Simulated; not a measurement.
## LaI₃ (space group Cmcm, No. 63; a cell from a computed database, its experimental status unchecked; layered, stacked along the Cartesian x axis)

```
LaI3
1.0
    2.19910    -6.92161     0.00000
    2.19910     6.92161     0.00000
    0.00000     0.00000     9.98846
La I
2 6
Direct
  0.25674   0.74326   0.75000
  0.74326   0.25674   0.25000
  0.64284   0.35716   0.93625
  0.35716   0.64284   0.06375
  0.35716   0.64284   0.43625
  0.64284   0.35716   0.56375
  0.07727   0.92273   0.25000
  0.92273   0.07727   0.75000
```

Method: PBE-D3(BJ), PAW, cutoff 420 eV, no spin-orbit coupling. k-mesh 8×8×4 (Γ-centred); smearing 0.05 eV (Fermi–Dirac).

```yaml
volume_per_atom: 38.01 Å³
density: 5.68 g/cm³
band_gap: 1.75 eV, indirect, Γ → Y
electron_mass: 2.2 mₑ along k, 1.3 mₑ across
hole_mass: 1.6 mₑ along a, 1.5 mₑ along b, 0.24 mₑ along c
total_energy: -7199.091 eV/atom (σ→0; compares only within this code and set-up)
```

With I present, leaving out spin-orbit coupling can change the band edges. Effective masses come from finite differences of ±0.01 Å⁻¹. Along k means along the line from Γ to the band edge. No phonon test of stability was made.
